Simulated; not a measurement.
## (Hf,La)(O,F)O: HfLaFO$_{3}$

A 48-atom cell of (Hf,La)(O,F)O started in the baddeleyite structure, site fractions Hf 0.500, La 0.500, O 0.500, F 0.500, short-range order 0.00 among the nearest mixed sites of the first mixed sublattice (0 is random, a negative value favours unlike neighbours), space group P1 at the end.

The numbers are results of PBE (plane waves to 420 eV, PAW), not measurements. No spin–orbit coupling; PBE gaps are too small against experiment. Its k-point mesh 3×3×3, Fermi–Dirac width 0.01 eV.

```
Quantity                                                                                                                                                                                                                             Value
--------------------------------------------------------  --------------------------------------------------------------------------------------------------------------------------------------------------------------------------------
volume per atom                                                                                                                                                                                                                   14.18 Å³
La–O bonds (within 1.22 times the sum of covalent radii)                                                                                                                                      2.492 Å on average, from 2.308 to 2.876 (50)
Hf–O bonds (within 1.22 times the sum of covalent radii)                                                                                                                                      2.130 Å on average, from 2.011 to 2.376 (41)
F–La bonds (within 1.22 times the sum of covalent radii)                                                                                                                                      2.621 Å on average, from 2.305 to 2.999 (14)
F–Hf bonds (within 1.22 times the sum of covalent radii)                                                                                                                                      2.279 Å on average, from 2.035 to 2.566 (11)
check of the structure type                               not passed: over a tenth of the atoms count other neighbours than the ideal type within 1.2 times their shortest bond (scaled by covalent radii), so no mixing enthalpy is given
PBE gap over the mesh and listed points off it                                                                                                                                                                                     4.21 eV
```

```xyz
48
Lattice="5.0291 5.5534 5.7582 -4.7507 5.4376 -5.8671 -6.1024 5.2781 5.2030" Properties=species:S:1:pos:R:3 pbc="T T T"
La    -4.2793     8.2563     3.8964
La    -3.7441     8.0925    -1.7264
Hf     1.2706     7.9402     3.7685
Hf    -4.3131    13.7861     3.9464
La    -1.3190     8.1497     1.2822
Hf    -1.9396     8.4989     6.7381
La    -6.8811     8.0714     1.0655
Hf    -2.1610     2.6614     1.5948
La    -1.5104    10.9261     4.0249
La     3.7939     5.3162     4.4179
Hf    -1.3603     5.2588    -1.4107
Hf    -2.2132     5.4151     4.1112
Hf    -3.9110     5.4813     0.9559
La    -9.6507    10.7132     0.9254
Hf    -4.2716    10.9598     6.5473
La    -3.9895    10.8850     1.0524
O     -3.0164     9.6600     5.3452
O     -2.5877     9.5534    -0.3293
O     -2.3927     4.1961     0.1659
O     -8.0914     9.5229    -0.6515
O     -2.5420     6.6309    -0.1249
O     -2.9596     6.8479     5.3665
O     -3.4054    12.3686     5.3407
O      2.1388     7.1475     5.6852
O     -2.8751     6.5795     2.5884
O     -8.3598    11.8012     2.5107
O     -3.2814    12.0857     8.0537
O     -3.1438    12.5073     2.6166
O     -2.8390     9.5269     2.5215
O      2.5031     4.1179     2.5757
O     -2.4028     3.8495    -2.5863
O     -3.4146     4.0711     2.6643
F     -5.4800     6.3631     2.3590
O     -5.3995     6.9654    -3.4401
O      0.4092     6.8225     2.2187
F     -5.9126    12.1186     1.3544
O      0.0284     9.3918     3.0470
O     -1.0521     8.9261     8.5275
O     -5.8949     9.5801     2.7042
F     -0.8513     4.1845     2.8915
O      0.4224     9.4079     0.0698
O     -0.3502     9.5622     5.9987
F     -5.5201     9.6197    -0.4121
F      0.3680     4.5052     0.3306
F     -5.9079     6.7035     5.0046
O     -5.1742     6.7570    -0.2158
F     -0.3859     6.6134     4.6118
F     -5.9242    12.0599     4.2763
```
